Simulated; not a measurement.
Take NaNbO3 in the cubic perovskite structure (space group Pm-3m, No. 221; a = 3.948 Å; a model cell) as the base. Axes: x, y, z lie along the cube axes.

Structures relaxed with the program, r2SCAN, PAW, cutoff 500 eV, without spin-orbit coupling.

Base:

Simulated powder pattern, Cu Kα1, λ = 1.54056 Å (kinematic, ideal powder, no thermal factors, no anomalous dispersion; the 8 strongest lines at most, above 2 %, up to 2θ = 90°):

```csv
2θ (°),I/Imax (%),hkl
22.50,93,(100)
32.03,100,(110)
45.93,46,(200)
51.73,35,(210)
57.09,38,(211)
66.98,26,(220)
71.64,16,(221)
76.18,16,(310)
```

After one change:

Simulated powder pattern, Cu Kα1, λ = 1.54056 Å (kinematic, ideal powder, no thermal factors, no anomalous dispersion; the 8 strongest lines at most, above 2 %, up to 2θ = 90°):

```tsv
2θ (°)	I/Imax (%)
22.41	47
22.75	91
32.15	100
32.40	49
45.74	24
46.47	45
57.63	38
67.26	26
```

Question: What was done to the base?
A. biaxial strain −2.18 %, plane normal [001], relaxed out of plane
B. uniaxial strain ε_zz = +1.44 %
C. biaxial strain −1.10 %, plane normal [001], relaxed out of plane
D. isotropic strain −2.76 %

Answer: C, biaxial strain −1.10 %, plane normal [001], relaxed out of plane. Its volume per atom is 12.09 Å³ against 12.31 Å³, and its space group is P4/mmm (No. 123).

Stability against distortions was not tested. Many cubic perovskites are stable only at high temperature; tilts and polar distortions were not tested.
